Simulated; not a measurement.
# Response to strain in NaI

The parent structure is NaI in the rock salt structure (space group Fm-3m, No. 225; a = 6.528 Å). Axes: x, y, z lie along the cube axes.

Strains are applied to the cell and any free atomic positions relax; under biaxial strain the out-of-plane vector relaxes too.

Computed with PBE (PAW, without spin-orbit coupling).

Candidates:
(a) biaxial strain +0.42 %, plane normal [111], relaxed out of plane
(b) biaxial strain +2.50 %, plane normal [111], relaxed out of plane
(c) biaxial strain −2.08 %, plane normal [111], relaxed out of plane
(d) biaxial strain +2.08 %, plane normal [111], relaxed out of plane
(e) biaxial strain +1.25 %, plane normal [111], relaxed out of plane

**Question.** Order them by out-of-plane strain, lowest first.

**Answer.** (b) biaxial strain +2.50 %, plane normal [111], relaxed out of plane (-2.11 %), (d) biaxial strain +2.08 %, plane normal [111], relaxed out of plane (-1.75 %), (e) biaxial strain +1.25 %, plane normal [111], relaxed out of plane (-1.04 %), (a) biaxial strain +0.42 %, plane normal [111], relaxed out of plane (-0.33 %), (c) biaxial strain −2.08 %, plane normal [111], relaxed out of plane (+1.80 %)

Whether these cells are dynamically stable was not tested.
